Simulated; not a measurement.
A set of related cells and their Bader charge of Ti.

Cell A: a slab of SiO2 (quartz, P3₂21) cut along (0001), 69 atoms, hexagonal cell of 10.04 Å (87.4 Å²), symmetry P1 within 0.02 Å, 13.1 Å thick under 15 Å of vacuum, in-plane vectors held at the crystal's; planes from bottom to top: H8O8 | Si4 | O4 × 2 | Si4 | O8 | Si4 | O4 × 2 | Si4F4 | F4 | Cl2 | Ti | Cl2, its two faces unlike (dipole correction applied); added, foreign or displaced atoms, above the top plane and within the planes: four times F bound to 1 Si at 1.59 Å; four times F bound to 1 Si at 1.58 Å; two times H bound to 1 O at 0.99 Å; six times H bound to 1 O at 0.98 Å; TiCl4 with no bond to the solid, its Ti 5.45 Å from the nearest Si; spin state with PBE: run without spin, k-point mesh 3×3×1.
```
CELL_PARAMETERS angstrom
     10.04380     0.00000     0.00000
     -5.02190     8.69818     0.00000
      0.00000     0.00000    28.55950
ATOMIC_POSITIONS crystal
  Si 0.99603 0.23147 0.34935
  Si 0.24614 0.99096 0.41459
  Si 0.01321 0.22805 0.54054
  Si 0.28428 0.26310 0.47788
  Si 0.99780 0.73840 0.34999
  Si 0.24180 0.48774 0.41389
  Si 0.01315 0.72805 0.54101
  Si 0.27981 0.75712 0.47763
  Si 0.49718 0.23697 0.34982
  Si 0.74163 0.98737 0.41440
  Si 0.51322 0.22928 0.54097
  Si 0.77994 0.25783 0.47769
  Si 0.49709 0.73301 0.34951
  Si 0.74653 0.49108 0.41415
  Si 0.51309 0.72728 0.54050
  Si 0.78386 0.76190 0.47789
  O  0.09892 0.17003 0.32241
  O  0.85086 0.07295 0.36953
  O  0.93864 0.32119 0.31386
  O  0.08314 0.34574 0.39369
  O  0.08536 0.85547 0.39317
  O  0.21832 0.11522 0.44286
  O  0.36003 0.07525 0.37036
  O  0.31636 0.91286 0.44938
  O  0.94075 0.28787 0.50068
  F  0.88978 0.05989 0.55712
  O  0.15984 0.22411 0.51938
  F  0.06093 0.33636 0.58487
  O  0.44510 0.29508 0.50149
  O  0.31965 0.41739 0.44905
  O  0.11472 0.69720 0.32084
  O  0.86084 0.57557 0.36999
  O  0.92200 0.81703 0.31654
  O  0.20995 0.60979 0.44230
  O  0.35107 0.57384 0.36904
  O  0.94437 0.79310 0.50151
  F  0.88567 0.56036 0.55673
  F  0.06273 0.83423 0.58583
  O  0.15738 0.71990 0.51968
  O  0.44055 0.78682 0.50057
  O  0.42097 0.31514 0.31628
  O  0.58611 0.35563 0.39255
  O  0.61240 0.19368 0.32064
  O  0.71000 0.10979 0.44266
  O  0.58266 0.84523 0.39440
  O  0.81951 0.91724 0.44963
  O  0.65777 0.22154 0.51973
  F  0.38546 0.06131 0.55638
  F  0.56222 0.33457 0.58597
  O  0.81643 0.41295 0.44907
  O  0.60035 0.67252 0.32240
  O  0.44095 0.82479 0.31433
  O  0.71841 0.61532 0.44234
  O  0.65880 0.72156 0.51931
  F  0.56221 0.83706 0.58449
  F  0.38914 0.55976 0.55737
  H  0.21091 0.23326 0.31782
  H  0.82762 0.28464 0.31374
  H  0.06938 0.58736 0.31406
  H  0.97959 0.92991 0.31517
  H  0.47805 0.42793 0.31500
  H  0.56665 0.08322 0.31453
  H  0.71243 0.73578 0.31798
  H  0.32994 0.78855 0.31420
  Cl 0.48279 0.78958 0.77163
  Ti 0.34572 0.60058 0.72363
  Cl 0.49664 0.54162 0.68490
  Cl 0.17943 0.40076 0.76355
  Cl 0.22427 0.67018 0.67482
```

Cell B: a slab of SiO2 (quartz, P3₂21) cut along (0001), 69 atoms, hexagonal cell of 10.04 Å (87.4 Å²), symmetry P1 within 0.02 Å, 14.2 Å thick under 16 Å of vacuum, in-plane vectors held at the crystal's; planes from bottom to top: H8O8 | Si4 | O4 × 2 | Si4 | O8 | Si4 | O4 × 2 | Si4F4 | ClF3 | Cl | TiClF | Cl, its two faces unlike (dipole correction applied); added, foreign or displaced atoms, above the top plane and within the planes: four times F bound to 1 Si at 1.59 Å; three times F bound to 1 Si at 1.58 Å; two times H bound to 1 O at 0.99 Å; six times H bound to 1 O at 0.98 Å; Cl bound to 1 Si at 2.02 Å; TiCl3F with no bond to the solid, its Ti 5.78 Å from the nearest Si; spin state with PBE: run without spin, k-point mesh 3×3×1.
```
CELL_PARAMETERS angstrom
     10.04380     0.00000     0.00000
     -5.02190     8.69818     0.00000
      0.00000     0.00000    29.71735
ATOMIC_POSITIONS crystal
  Si 0.99318 0.23739 0.33643
  Si 0.24215 0.99557 0.39965
  Si 0.00665 0.22743 0.52058
  Si 0.28080 0.26794 0.46036
  Si 0.99467 0.74317 0.33723
  Si 0.23908 0.49269 0.39861
  Si 0.01063 0.73449 0.52052
  Si 0.27684 0.76189 0.46002
  Si 0.49340 0.24101 0.33714
  Si 0.73836 0.99242 0.39870
  Si 0.51086 0.23459 0.52069
  Si 0.77773 0.26258 0.45995
  Si 0.49350 0.73804 0.33645
  Si 0.74384 0.49513 0.39874
  Si 0.51285 0.73466 0.52022
  Si 0.78157 0.76679 0.45952
  O  0.09579 0.17548 0.31064
  O  0.84725 0.07919 0.35564
  O  0.93635 0.32777 0.30236
  O  0.08017 0.35124 0.37914
  O  0.08201 0.85963 0.37887
  O  0.21358 0.11928 0.42691
  O  0.35594 0.08004 0.35714
  O  0.31279 0.91779 0.43305
  O  0.93836 0.29209 0.48213
  F  0.88289 0.05308 0.53149
  O  0.15825 0.23136 0.50070
  O  0.44194 0.29932 0.48269
  O  0.31635 0.42180 0.43242
  O  0.11143 0.70205 0.30908
  O  0.85767 0.58003 0.35624
  O  0.91921 0.82246 0.30521
  O  0.20762 0.61501 0.42593
  O  0.34869 0.57858 0.35556
  O  0.94253 0.79849 0.48208
  F  0.88242 0.56806 0.53632
  F  0.06110 0.84277 0.56317
  O  0.15415 0.72402 0.50043
  O  0.43768 0.79187 0.48204
  O  0.41710 0.31930 0.30499
  O  0.58333 0.35958 0.37810
  O  0.60804 0.19721 0.30900
  O  0.70702 0.11383 0.42655
  O  0.57890 0.85130 0.37940
  O  0.81663 0.92078 0.43178
  O  0.65580 0.22751 0.50034
  F  0.38407 0.06647 0.53573
  F  0.55970 0.34036 0.56385
  O  0.81444 0.41738 0.43222
  O  0.59751 0.67861 0.31036
  O  0.43576 0.82822 0.30258
  O  0.71528 0.61888 0.42589
  O  0.65693 0.72719 0.49940
  F  0.56369 0.84630 0.56213
  F  0.39024 0.56810 0.53754
  H  0.20790 0.23843 0.30644
  H  0.82522 0.29036 0.30200
  H  0.06619 0.59212 0.30267
  H  0.97675 0.93538 0.30397
  H  0.47432 0.43204 0.30358
  H  0.56201 0.08688 0.30295
  H  0.70958 0.74200 0.30625
  H  0.32476 0.79214 0.30273
  Cl 0.05062 0.34737 0.57850
  F  0.11671 0.38355 0.69745
  Ti 0.15142 0.23219 0.70909
  Cl 0.33807 0.25427 0.66615
  Cl 0.94265 0.01334 0.69570
  Cl 0.21654 0.24321 0.77978
```

Computed with an electronic-structure code (plane waves, PAW), the program's default PAW set, cutoff 420 eV. The structures are at rest with PBE, within the held lattices. Neutral cells; Fermi-Dirac smearing of at most 0.05 eV in the solids, energies taken to zero width. Larger cells are relaxed on a coarser mesh till forces fall under 0.03 eV/Å, which some starts already meet. Cells are local rest points, mostly with their start's symmetry. Values are for these cell sizes. A dispersion term ran beside these levels; it doesn't touch the electrons. Electrons of density maxima off the nuclei are shared among the atoms. Mean over the atoms, with the range where they differ; positive means electrons lost.

Give the Bader charge of Ti (e) at the level PBE, cell by cell.


```tsv
system	PBE
A	1.93
B	2.04
```

With PBE the value of B exceeds that of A by 0.11 e.

The program is a first-principles code.
